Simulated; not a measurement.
The reference is MgTe in the zinc blende structure (space group F-43m, No. 216; a = 6.509 Å). Axes: x, y, z lie along the cube axes.

Calculations: PBE (PAW, no spin-orbit coupling).

For the base:

| Property | Result |
|---|---|
| Band gap | 2.33 eV |
| Shortest interatomic distance | 281.9 pm |

Modification: tensor shear ε_xy = +2.00 % (engineering shear γ = 0.0400); the atoms relax in the strained cell.

Task: What does the calculation give for the band gap, stress, energy relative to the base and shortest interatomic distance after the change?

Result: The band gap drops by 0.14 eV (2.33 eV → 2.19 eV); the stress (xx, yy, zz, yz, xz, xy; compression positive) comes out as (0.00, 0.00, -0.03, 0.00, 0.00, -0.70) GPa; the energy increases by 3.0 meV/atom; the shortest interatomic distance shrinks by 1.0 pm, from 281.9 pm to 280.9 pm.

Spin-orbit coupling, missing from the scalar runs, can matter with Te. Whether these cells are dynamically stable was not tested.
